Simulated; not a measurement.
Response to strain in GaCuSe2

The reference is GaCuSe2 in the chalcopyrite structure (space group I-42d, No. 122).

```yaml
crystal:
  lattice:
    - [-2.83594, 2.83594, 5.63126]
    - [2.83594, -2.83594, 5.63126]
    - [2.83594, 2.83594, -5.63126]
  atoms:
    - { symbol: Cu, position: [0.75000, 0.25000, 0.50000] }
    - { symbol: Cu, position: [0.00000, 0.00000, 0.00000] }
    - { symbol: Ga, position: [0.25000, 0.75000, 0.50000] }
    - { symbol: Ga, position: [0.50000, 0.50000, 0.00000] }
    - { symbol: Se, position: [0.11880, 0.12500, 0.49380] }
    - { symbol: Se, position: [0.63120, 0.62500, 0.50620] }
    - { symbol: Se, position: [0.37500, 0.88120, 0.00620] }
    - { symbol: Se, position: [0.87500, 0.36880, 0.99380] }
```

Cartesian axes are those of the cell as printed.

Strains are applied to the cell and any free atomic positions relax; under biaxial strain the out-of-plane vector relaxes too.

Method: PBE, PAW, cutoff 420 eV, no SOC.

Notes on the quantities. pressure: mean of the normal stresses, compression positive; energy relative to the base: free energy F.

```tsv
variant	band gap	pressure	energy relative to the base	shortest interatomic distance
base	zero	0.0 GPa	0 meV/atom	2.430 Å
biaxial strain −0.62 %, plane normal [001], relaxed out of plane	zero	0.3 GPa	+0.4 meV/atom	2.424 Å
isotropic strain −4.67 %	0.62 eV	12.2 GPa	+100 meV/atom	2.310 Å
isotropic strain −3.63 %	0.46 eV	8.7 GPa	+58 meV/atom	2.336 Å
uniaxial strain ε_xx = −5.24 %	0.17 eV	3.6 GPa	+17 meV/atom	2.384 Å
uniaxial strain ε_yy = −0.81 %	zero	0.5 GPa	+0.4 meV/atom	2.423 Å
uniaxial strain ε_zz = −3.32 %	?	?	?	?
```

### Question
Complete the table.

### Answer

- uniaxial strain ε_zz = −3.32 %, band gap: 0.10 eV
- uniaxial strain ε_zz = −3.32 %, pressure: 2.2 GPa
- uniaxial strain ε_zz = −3.32 %, energy relative to the base: +6.8 meV/atom
- uniaxial strain ε_zz = −3.32 %, shortest interatomic distance: 2.404 Å

Whether these cells are dynamically stable was not tested. All final runs are without spin polarisation. Gaps under 0.05 eV, about the width of the smearing, are given as zero. The zero or small gap of GaCuSe2 can change with the level of theory.
